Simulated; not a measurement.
# MnNi₃ (Pm-3m, No. 221; start COD 1523338)

All values below come from r²SCAN+rVV10 (PAW).

Numerical settings: plane-wave cutoff 560 eV, 16×16×16 k mesh, Fermi–Dirac smearing 0.05 eV, spin-polarised with parallel moments, scalar-relativistic PAW data made under PBE.

Cell (relaxed at this level):

```
CELL_PARAMETERS angstrom
      3.53503     0.00000     0.00000
      0.00000     3.53503     0.00000
      0.00000     0.00000     3.53503
ATOMIC_POSITIONS crystal
  Ni 0.00000 0.50000 0.50000
  Ni 0.50000 0.00000 0.50000
  Ni 0.50000 0.50000 0.00000
  Mn 0.00000 0.00000 0.00000
```
Starting moments (μB, in the order of the record's atoms Ni Ni Ni Mn): 2.0 2.0 2.0 4.0.

For MnNi₃ (Pm-3m, No. 221; start COD 1523338), the band gap is none. The magnetic moment (largest site, within a sphere) is 3.52 μB.

Note: the magnetic order was assumed, not searched for or taken from measurement; the relaxation could not lower the start's symmetry, so the cell can be a saddle point above a distorted one.

Moments are spin moments.

Static lattice: no zero-point or thermal effects.

It cost very roughly 25 core-minutes of CPU time.
